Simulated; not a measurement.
# Rh, response to strain

Consider Rh in the fcc (Cu type) structure (space group Fm-3m, No. 225; relaxed with 0.1 eV smearing).

```xyz
1
Lattice="0.0000 1.9161 1.9161 1.9161 0.0000 1.9161 1.9161 1.9161 0.0000" Properties=species:S:1:pos:R:3 pbc="T T T"
Rh     0.0000     0.0000     0.0000
```

Cartesian axes are those of the cell as printed.

Strains are applied to the cell and any free atomic positions relax; under biaxial strain the out-of-plane vector relaxes too; under stress the whole cell relaxes.

Method: PBE (PAW; 420 eV plane waves; no spin-orbit coupling), earlier PAW set.

Notes on the quantities. energy relative to the base: free energy F; pressure: mean of the normal stresses, compression positive.

```tsv
change	energy relative to the base	space group	pressure	volume per atom
base	0 meV/atom	Fm-3m (No. 225)	0.0 GPa	14.07 Å³
biaxial strain +0.38 %, plane normal [110], relaxed out of plane	+0.7 meV/atom	Immm (No. 71)	-1.3 GPa	14.14 Å³
biaxial strain +3.46 %, plane normal [110], relaxed out of plane	+51 meV/atom	Immm (No. 71)	-10.4 GPa	14.79 Å³
biaxial strain −4.16 %, plane normal [111], relaxed out of plane	+100 meV/atom	R-3m (No. 166)	20.2 GPa	13.23 Å³
isotropic strain −3.78 %	+169 meV/atom	Fm-3m (No. 225)	39.7 GPa	12.53 Å³
isotropic strain −1.04 %	+11 meV/atom	Fm-3m (No. 225)	8.7 GPa	13.63 Å³
uniaxial strain ε_xx = +3.38 %	+19 meV/atom	I4/mmm (No. 139)	-7.6 GPa	14.54 Å³
uniaxial strain ε_zz = −1.27 %	+2.9 meV/atom	I4/mmm (No. 139)	3.4 GPa	13.89 Å³
tensor shear ε_xz = +1.97 %	+12 meV/atom	Immm (No. 71)	0.5 GPa	14.06 Å³
uniaxial stress, 2 GPa compression along z	+0.6 meV/atom	I4/mmm (No. 139)	–	14.03 Å³
```

A biaxial case was relaxed in a doubled cell and then solved in the primitive one. Stability under load was not tested beyond the relaxation. All final runs are without spin polarisation. Rh lies near a magnetic instability that expansion can trigger; it was not tested.
